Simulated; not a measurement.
## A computed series for MgO: response to strain

Start from MgO in the rock salt structure (space group Fm-3m, No. 225; a = 4.204 Å). Axes: x, y, z lie along the cube axes.

Strains are applied to the cell and any free atomic positions relax.

Calculations: r2SCAN, no SOC.

Candidates:
(a) uniaxial strain ε_zz = +3.00 %
(b) uniaxial strain ε_zz = +1.00 %
(c) uniaxial strain ε_zz = +1.50 %
(d) uniaxial strain ε_zz = +0.50 %

Notes on the quantities. energy relative to the base: free energy F.

Question: Order them by energy relative to the base, highest first.

Answer: (a) uniaxial strain ε_zz = +3.00 % (+7.2 meV/atom), (c) uniaxial strain ε_zz = +1.50 % (+1.9 meV/atom), (b) uniaxial strain ε_zz = +1.00 % (+0.9 meV/atom), (d) uniaxial strain ε_zz = +0.50 % (+0.2 meV/atom)

Stability against distortions was not tested.
